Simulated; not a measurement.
Phonon-limited transport in Pd3Sn (Pm-3m)

Consider the following.

```xyz
4
Lattice="3.9740 0.0000 0.0000 0.0000 3.9740 0.0000 0.0000 0.0000 3.9740" Properties=species:S:1:pos:R:3 pbc="T T T"
Sn     0.0000     0.0000     0.0000
Pd     0.0000     1.9870     1.9870
Pd     1.9870     0.0000     1.9870
Pd     1.9870     1.9870     0.0000
```

Level of theory: PBEsol, DFPT electron-phonon coupling, linearised Boltzmann equation (plane waves, PAW, scalar-relativistic). Cell: relaxed with this functional, without spin-orbit coupling.

```yaml
resistivity at 300 K: 33 μΩ·cm
```

A metal at this level (no band gap). Only scattering by harmonic phonons is included (no impurities, grain boundaries, electron-electron scattering or thermal expansion). Spin-orbit coupling is left out. Few carriers conduct, so the values hang on small band overlaps. The run warned that the eigensolver left some states short of its tolerance. Halving the electron mesh (20x20x20) moves the resistivity by up to 5 % at 300 K. Smearing 0.20 eV; phonons on a 4x4x4 q mesh, which this run doesn't test and which matters most at low temperature.

Formula and space group known from diffraction (Crystallography Open Database), not checked to be the room-temperature form: Pd3Sn (Pm-3m).
